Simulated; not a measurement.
**Response to strain in Be2C**

The parent structure is Be$_{2}$C (space group Fm-3m, No. 225; a = 4.3107 Å). Axes: x, y, z lie along the cube axes.

Strains are applied to the cell and any free atomic positions relax; under biaxial strain the out-of-plane vector relaxes too.

Levels (PAW): PBEsol (420 eV, no spin-orbit coupling); HSE06 (420 eV, spin-orbit coupling left out).

Band gaps by level, all at the geometries relaxed with PBEsol:

```csv
case,PBEsol,HSE06
base,1.08 eV,1.92 eV
"biaxial strain −2.79 %, plane normal [001], relaxed out of plane",0.87 eV,1.71 eV
"biaxial strain −0.30 %, plane normal [001], relaxed out of plane",1.06 eV,1.90 eV
"biaxial strain +0.19 %, plane normal [001], relaxed out of plane",1.05 eV,1.88 eV
"biaxial strain +4.25 %, plane normal [111], relaxed out of plane",0.94 eV,1.80 eV
uniaxial strain ε_yy = −2.43 %,0.72 eV,1.56 eV
tensor shear ε_xy = −0.57 %,1.05 eV,1.89 eV
```

Single points use the geometry relaxed with PBEsol. HSE06 gaps are upper bounds (no full band path). No phonon test of stability was made.
